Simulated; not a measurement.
A periodic model of amorphous Si₂₄O₄₉Na₂:

```xyz
75
Lattice="10.3065 0.0000 0.0000 0.0000 10.3065 0.0000 0.0000 0.0000 10.3065" Properties=species:S:1:pos:R:3 pbc="T T T"
Si     2.7272     0.3504     7.3857
Si     7.6090     2.0289     3.8306
Si     6.3623     0.3654     1.5275
Si     9.0166     9.4735     0.7703
Si     0.3704     7.1837    10.1337
Si     7.8329    10.0287     5.9364
Si     5.3924     5.9165     6.9223
Si     1.9546     8.4114     2.0175
Si     0.0181     3.4253     4.0299
Si     0.9438     2.7460     7.0796
Si     5.4216     3.9271     4.3856
Si     5.0270     4.5217     9.5634
Si     0.3677     0.2263     3.1678
Si     4.4840     1.5687     9.5411
Si     0.3093     5.2305     8.7527
Si     0.4236     9.0297     5.9736
Si     7.1597     1.8822     8.0760
Si     4.9057     8.8012     5.9558
Si     0.8996     6.4313     4.3916
Si     9.7013     1.6632     9.5433
Si     4.9722     5.6419     2.1010
Si     2.7534     4.5230     3.7487
Si     7.5531     4.6151     8.1418
Si     4.8188     8.4212     2.9638
O      0.3068     3.1125     5.6453
O      9.0712     4.8178     8.5575
O      1.6691     9.9952     2.3034
O      0.6469     7.4526     5.6352
O      1.4804     3.7247     3.1669
O      0.5098     5.5128     0.1080
O      4.5544     5.1149     8.1109
O      0.4635     6.8793     8.4914
O      8.6480     3.2884     3.6821
O      9.1301     9.1320     6.3091
O      0.1676     1.7911     3.3285
O      6.9566     5.9485     7.4343
O      5.8600     4.4890     2.8790
O      4.1233     3.1701     9.9351
O      9.8301     0.0771     9.9946
O      3.4125     5.3036     2.4548
O      8.0846     0.6921     4.6383
O      5.1499     0.9099     0.5683
O      2.3230     5.6739     4.8086
O      2.3143     1.8534     6.8434
O      1.5854     8.0167     0.4683
O      5.6302     7.0323     2.6473
O      0.6529     9.9227     4.6512
O      4.7961     7.4162     6.8240
O     10.2613     1.8165     7.9888
O      1.4688     9.6076     7.1398
O      5.7134     9.7386     2.6876
O      6.3126     2.6103     4.6583
O      4.9312     5.5945     0.4737
O      7.5924     0.6078     7.2433
O      9.2884     7.8908     0.3461
O      5.4491     5.1258     5.4975
O     10.2862     2.7149     0.2469
O      3.5637     8.2955     1.9677
O      9.4356     9.7909     2.3248
O      4.0479    10.0012     6.6545
O     10.1188     5.2359     4.1660
O      7.1262     1.6185     2.2886
O      3.2234     0.6833     8.9634
O      7.3974     3.2733     7.2282
O      5.5705     1.7279     8.3580
O      7.4037     9.7635     0.6624
O      8.0401     1.9181     9.4458
O      1.1875     7.3681     3.0318
O      6.4865     9.1318     5.7302
O      1.2460     4.1662     7.9466
O      3.8527     3.4723     4.3299
O      6.6610     4.2836     9.5091
O      4.2702     8.4959     4.4887
Na     8.3709     3.6099     1.1496
Na     1.8315     3.6295     0.8965
```

Method: PBE, scalar-relativistic without spin-orbit coupling (plane waves to 420 eV, PAW).

Preparation: random packing, a CHGNet melt and quench, and a DFT relaxation. O atoms were pushed apart under 1.9 Å during the dynamics, to hinder bonds among them. The hot cell was widened where its pressure passed 15 GPa and was brought back towards the set density. It is the lowest in DFT energy of 2 quenches. It is a model cell: composition and starting density were chosen by hand, and all elements were melted together. No dispersion term was used. Its density started from a set value of 2.21 and ended at 2.28 g/cm³. Cooling (nominally 480 K/ps over its main leg) ran many orders faster than in experiment, which tends to leave more defects and strain. Values belong to this one cell and scatter from quench to quench. The volume was free in the relaxation, at fixed shape. Stress components on the final sampling reach 1.7 GPa.

Neighbours within Si-Si 2.60 Å, Si-O 1.96 Å, Si-Na 3.05 Å, O-O 1.58 Å, O-Na 2.78 Å, Na-Na 3.65 Å count as bonded. Two cations that share two anions don't count as bonded, nor two that share one unless they lie closer than Si-Si 2.38 Å, Si-Na 2.96 Å, Na-Na 3.55 Å.

Question: Give the coordination numbers, mean bond lengths and angles.

Answer: 
```
Quantity                                                          Value
---------------------------------  ------------------------------------
Mean coordination of Si by anions            4.04 (23 with 4, 1 with 5)
Mean coordination of O                       2.16 (41 with 2, 8 with 3)
Mean coordination of Na by anions             4.50 (1 with 4, 1 with 5)
Mean Si-O bond                     1.644 Å (spread 0.036 Å, 97 counted)
Mean O-Na bond                      2.484 Å (spread 0.180 Å, 9 counted)
Bond angle at Si                               mean 109.2°, spread 8.0°
Bond angle at O                               mean 130.6°, spread 19.1°
Bond angle at Na                              mean 100.6°, spread 25.1°
```

Question: Which atoms depart from the most common coordination of their element?

Answer: Si9 has 5 (O25 1.67 Å, O33 1.72 Å, O29 1.72 Å, O35 1.78 Å, O61 1.83 Å); O29 has 3 (Si22 1.61 Å, Si9 1.72 Å, Na75 2.30 Å); O30 has 3 (Si15 1.70 Å, Si5 1.70 Å, Na75 2.43 Å); O33 has 3 (Si2 1.64 Å, Si9 1.72 Å, Na74 2.57 Å); O38 has 3 (Si12 1.67 Å, Si14 1.69 Å, Na75 2.66 Å); O57 has 3 (Si20 1.57 Å, Na75 2.17 Å, Na74 2.30 Å); O62 has 3 (Si3 1.65 Å, Si2 1.67 Å, Na74 2.61 Å); O67 has 3 (Si17 1.63 Å, Si20 1.68 Å, Na74 2.65 Å); O72 has 3 (Si12 1.65 Å, Si23 1.67 Å, Na74 2.68 Å); the two Na atoms differ, so neither value is the most common: Na74 has 5 and Na75 has 4 (O57 2.17 Å, O29 2.30 Å, O30 2.43 Å, O38 2.66 Å; O40 at 2.78 Å just beyond).

Question: List the pairs of like atoms that count as bonded by the rules above.

Answer: There are none by these rules.

Question: What Bader charges do the atoms carry, from a run on the zone centre alone?

Answer: Means (range): Si +3.27 e (+3.24 to +3.30), O -1.64 e (-1.67 to -1.60), Na +0.90 e (+0.90 to +0.91).
```
atom  charge (e)
----  ----------
Si1        +3.27
Si2        +3.27
Si3        +3.29
Si4        +3.27
Si5        +3.24
Si6        +3.30
Si7        +3.28
Si8        +3.27
Si9        +3.28
Si10       +3.28
Si11       +3.27
Si12       +3.27
Si13       +3.28
Si14       +3.28
Si15       +3.25
Si16       +3.29
Si17       +3.29
Si18       +3.29
Si19       +3.26
Si20       +3.25
Si21       +3.27
Si22       +3.26
Si23       +3.28
Si24       +3.29
O25        -1.65
O26        -1.67
O27        -1.64
O28        -1.64
O29        -1.64
O30        -1.63
O31        -1.63
O32        -1.61
O33        -1.62
O34        -1.64
O35        -1.63
O36        -1.63
O37        -1.65
O38        -1.64
O39        -1.65
O40        -1.66
O41        -1.65
O42        -1.65
O43        -1.64
O44        -1.63
O45        -1.64
O46        -1.64
O47        -1.66
O48        -1.64
O49        -1.65
O50        -1.63
O51        -1.65
O52        -1.63
O53        -1.64
O54        -1.66
O55        -1.64
O56        -1.65
O57        -1.60
O58        -1.65
O59        -1.65
O60        -1.64
O61        -1.61
O62        -1.65
O63        -1.63
O64        -1.64
O65        -1.65
O66        -1.64
O67        -1.66
O68        -1.65
O69        -1.65
O70        -1.64
O71        -1.64
O72        -1.65
O73        -1.65
Na74       +0.91
Na75       +0.90
```
